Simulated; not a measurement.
Consider Zr$_{2}$Ir (space group I4/mcm, No. 140; a cell from a computed database, its experimental status unchecked).

```
CELL_PARAMETERS angstrom
     -3.23153     3.23153     2.82478
      3.23153    -3.23153     2.82478
      3.23153     3.23153    -2.82478
ATOMIC_POSITIONS crystal
  Zr 0.66931 0.16931 0.83862
  Zr 0.33069 0.83069 0.16138
  Zr 0.16931 0.33069 0.50000
  Zr 0.83069 0.66931 0.50000
  Ir 0.75000 0.75000 0.00000
  Ir 0.25000 0.25000 0.00000
```

The other end (x = 1) is Hf$_{2}$Ir (space group I4/mcm, No. 140; a hypothetical phase, not in the database extracts checked): 19.36 Å³/atom, gap zero; this end may not be an ambient phase.

The values are results of Kohn–Sham DFT with the PBEsol functional, run with PAW and 420 eV plane waves, no SOC, not measurements.

Base values:

The volume per atom comes out as 19.67 Å³.

One thing is altered: Hf replaces 50.0 % of the Zr, ordered in a cell of 12 atoms (starting symmetry P-1) and fully relaxed.

Tabulated Pauling electronegativity and covalent radius: Zr 1.33, 1.75 Å; Hf 1.30, 1.75 Å.

Starting cell:

```
CELL_PARAMETERS angstrom
      3.22302    -3.22302     2.81734
     -3.22302    -3.22302     2.81734
      0.00000    -6.44604    -5.63468
ATOMIC_POSITIONS crystal
  Zr 0.83466 0.49603 0.66534
  Hf 0.33466 0.99603 0.16534
  Hf 0.66534 0.00397 0.83466
  Zr 0.16534 0.50397 0.33466
  Zr 0.24603 0.58466 0.91534
  Hf 0.74603 0.08466 0.41534
  Hf 0.25397 0.91534 0.58466
  Zr 0.75397 0.41534 0.08466
  Ir 0.37500 0.37500 0.62500
  Ir 0.87500 0.87500 0.12500
  Ir 0.12500 0.12500 0.87500
  Ir 0.62500 0.62500 0.37500
```

### Question
Predict the new volume per atom.

### Answer
The volume per atom shrinks by 0.141 Å³ to 19.52 Å³.

Each cell is one ordered arrangement of few atoms, which overstates ordering effects compared with a random alloy. Whether these cells are dynamically stable was not tested. The final runs are not spin-polarised.
